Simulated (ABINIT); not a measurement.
## A short convergence ladder for CdTe (F-43m, 2 atoms in the cell)

```
CdTe
1.0
    0.00000     3.24972     3.24972
    3.24972     0.00000     3.24972
    3.24972     3.24972     0.00000
Cd Te
1 1
Direct
  0.00000   0.00000   0.00000
  0.25000   0.25000   0.25000
```

Base method: PBE, PAW (JTH v2.0 PBE PAW) (plane waves; ABINIT).

Base settings: pseudos = [Cd.GGA_PBE-JTH.xml, Te.GGA_PBE-JTH.xml]; ecut = 20 Ha; pawecutdg = 40 Ha; pawxcdev = 0; ixc = 11; occopt = 3; tsmear = 0.00183747 Ha; ngkpt = 5 5 5; nshiftk = 1; shiftk = 0 0 0.

Core times come from one kind of shared machine, to one figure; runs under 30 s give none.

**The force threshold of a relaxation**

On CdTe (R3m, 2 atoms in the cell): one atom moved by 0.15 angstrom.

In this ladder: ionmov = 22; ntime = 40.

The mesh stays at the base's, so the ladder's end is converged at best in this setting alone.

Only quantities that move along the ladder and can be compared are tabulated. The largest force left is the length of an atom's force vector, while tolmxf bounds each Cartesian component, so the length can exceed the threshold in a run that has met it.

| tolmxf | free energy less the last step's (meV/atom) | largest force left (eV/Å) | relaxation steps | core time / last (rough) |
|---|---|---|---|---|
| 0.00389 Ha/bohr | 0.57 | 0.1059 | 3 | 0.6 |
| 0.00194 Ha/bohr | 0.57 | 0.1059 | 3 | 0.7 |
| 0.000972 Ha/bohr | 0.01 | 0.0160 | 4 | 0.9 |
| 0.000583 Ha/bohr | 0.01 | 0.0160 | 4 | 0.9 |
| 0.000389 Ha/bohr | 0.01 | 0.0160 | 4 | 0.9 |
| 0.000194 Ha/bohr | 0.01 | 0.0160 | 4 | 0.9 |
| 9.72e-05 Ha/bohr | 0.00 | 0.0006 | 5 | 1.0 |
| 3.89e-05 Ha/bohr | 0.00 | 0.0006 | 5 | 1 |
| 1.94e-05 Ha/bohr | 0.00 | 0.0006 | 5 | 1 |

Coarsest tolmxf that holds the free energy within 0.5 meV/atom of the last step, with all finer ones: 0.000972 Ha/bohr; the step before is off by 0.57 meV/atom.

Coarsest tolmxf that holds the largest force left within 0.02 eV/Å of the last step, with all finer ones: 0.000972 Ha/bohr; the step before is off by 0.11 eV/Å.

Two neighbours can agree and both be off: 0.00389 Ha/bohr and 0.00194 Ha/bohr differ by 0.00 meV/atom in the free energy, yet lie about 0.57 meV/atom from the last step.

On the base run: the starting cell has typed, rounded lattice constants, without a prior relaxation at this level. Its lattice was rescaled by up to half a per cent.
